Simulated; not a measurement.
Cells marked so need not be the phases stable at ambient conditions, and some may be hypothetical.

The gap is the functional's own, uncorrected, and κ follows it; spin-orbit coupling is left out. Mid-gap values are interpolated between the computed energies.

A. Al$_{2}$HgTe$_{4}$ (I-4, not sure to be the ambient phase, 7 atoms a cell, 33.0 Å³ an atom), along the normal of (110)
B. K$_{3}$Nb$_{3}$(BO$_{6}$)$_{2}$ (P-62m, not sure to be the ambient phase, 20 atoms a cell, 13.7 Å³ an atom, -7 GPa at this level), along the normal of (001)
C. Ca$_{3}$(PO$_{4}$)$_{2}$ (R-3m, not sure to be the ambient phase, 13 atoms a cell, 11.3 Å³ an atom, 2 GPa at this level), along the normal of (110)

Rank these by mid-gap decay constant of the slowest evanescent state (lowest first), as r2SCAN gives it.

A (0.11 1/Å), B (0.29 1/Å), C (0.45 1/Å)
